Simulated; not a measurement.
The parent structure is AlAs in the zinc blende structure (space group F-43m, No. 216; a = 5.678 Å). Axes: x, y, z lie along the cube axes.

Computed with r2SCAN (PAW; 500 eV plane waves; without spin-orbit coupling).

For the base:

Volume per atom: 22.88 Å³
Valence-band top at Γ: 0.00, 0.00, 0.00 eV
Electron mass: 0.82 mₑ along k, 0.24 mₑ across (at X)

The change: biaxial strain +0.74 %, plane normal [001], relaxed out of plane (Cartesian); in-plane vectors clamped, the third vector and the atoms free.

### Question
What happens to the volume per atom, valence-band top at Γ, electron mass and in-plane stress?

### Answer
The volume per atom rises by 0.18 Å³ (22.88 Å³ → 23.06 Å³); the valence-band top at Γ (three highest levels, from the VBM) becomes 0.00, -0.07, -0.07 eV (base: 0.00, 0.00, 0.00 eV); the electron mass goes from 0.82 mₑ along k, 0.24 mₑ across (at X) to 0.84 mₑ along k, 0.24 mₑ across (at X); the mean in-plane stress (compression positive) is -0.9 GPa.

The levels and masses belong to the bands next to the band gap. Masses are band curvatures over ±0.01 Å⁻¹ around the edge. Along k means along the line from Γ to the band edge. No phonon test of stability was made.
